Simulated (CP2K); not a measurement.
Worked example: self-consistent single point of AlP (F-43m, 2 atoms in the cell) in CP2K.

Method of the run: PBEsol, GPW, DZVP-MOLOPT-SR-GTH basis, GTH-PBE potentials (GTH_POTENTIALS) run with CP2K.

```xyz
2
Lattice="3.8077 0.0000 0.0000 1.9038 3.2975 0.0000 1.9038 1.0992 3.1089" Properties=species:S:1:pos:R:3 pbc="T T T"
Al     0.0000     0.0000     0.0000
P      5.7115     3.2975     2.3317
```

Reference input (self-consistent single point, DFT PBE, GPW, DZVP-MOLOPT-SR-GTH basis, GTH-PBE potentials (GTH_POTENTIALS)): CUTOFF = 400 Ry; REL_CUTOFF = 50 Ry; SMEAR/METHOD = FERMI_DIRAC; ELECTRONIC_TEMPERATURE = 580.23 K; KPOINTS/SCHEME = MONKHORST-PACK 9 9 9; XC_FUNCTIONAL = PBE; Al/BASIS_SET = DZVP-MOLOPT-SR-GTH; Al/POTENTIAL = GTH-PBE-q3; P/BASIS_SET = DZVP-MOLOPT-SR-GTH; P/POTENTIAL = GTH-PBE-q5; METHOD = GPW; EPS_DEFAULT = 1e-11. This run's input differs from it in these lines:

```diff
@@ -43,3 +43,6 @@
     &XC
-      &XC_FUNCTIONAL PBE
+      &XC_FUNCTIONAL
+        &PBE
+          PARAMETRIZATION PBESOL
+        &END PBE
       &END XC_FUNCTIONAL
```

Log, with long lists cut:

```
 SCF WAVEFUNCTION OPTIMIZATION

  Step     Update method      Time    Convergence         Total energy    Change
     1 NoMix/Diag. 0.20E+00      -     1.34562091        -8.8032783189 -8.80E+00
     2 Broy./Diag. 0.20E+00      -     0.02037001        -8.4828042326  3.20E-01
     3 Broy./Diag. 0.20E+00      -     0.13155892        -8.5117507308 -2.89E-02
     4 Broy./Diag. 0.20E+00      -     0.00301309        -8.6713446403 -1.60E-01
     5 Broy./Diag. 0.20E+00      -     0.00713237        -8.6762136768 -4.87E-03
     6 Broy./Diag. 0.20E+00      -     0.00161137        -8.6780098189 -1.80E-03
   [... 6 lines left out ...]
    13 Broy./Diag. 0.20E+00      -     0.00001376        -8.6873150031  5.38E-05
    14 Broy./Diag. 0.20E+00      -     0.00000105        -8.6873051713  9.83E-06
    15 Broy./Diag. 0.20E+00      -     0.00000196        -8.6873058416 -6.70E-07
    16 Broy./Diag. 0.20E+00      -     0.00000005        -8.6873069040 -1.06E-06
  *** SCF run converged in    16 steps ***

  Overlap energy of the core charge distribution:               0.00000000001972
  Self energy of the core charge distribution:                -22.04275582233095
  Core Hamiltonian energy:                                      4.79320906064036
  Hartree energy:                                              11.06175415906182
  Exchange-correlation energy:                                 -2.49951430086500
  Electronic entropic energy:                                  -0.00000000049271
  Fermi energy:                                                 0.19149356470778

  Total energy:                                                -8.68730690396675
  Total energy (extrapolated to T->0):                         -8.68730690372039

                     Mulliken Population Analysis

   [... lines left out ...]

 STRESS| Analytical stress tensor [bar]
 STRESS|                        x                   y                   z
 STRESS|      x        5.95811473127E+04   2.34648961706E-02   1.63666569742E-02
 STRESS|      y        2.34648961706E-02   5.95821027668E+04   6.42450805141E-01
 STRESS|      z        1.63666569742E-02   6.42450805141E-01   5.95814430133E+04
 STRESS| 1/3 Trace                                             5.95815643643E+04
```

The run converged in 16 iterations. Against the reference run the pressure goes from 6.45 to 5.96 GPa and the gap on the mesh goes from 1.617 to 1.449 eV.

The starting cell comes from a database of computed structures (which also holds hypothetical and non-ambient phases and stackings), without a prior relaxation at this level. Its lattice was rescaled by a random factor within 2.5 % of one. Values carry the incompleteness of an atom-centred basis. The potentials were made for another functional than the one used. With a pressure of about 6 GPa the cell is away from its equilibrium volume at this level.

Cost on one core of a shared machine: roughly 60 s.
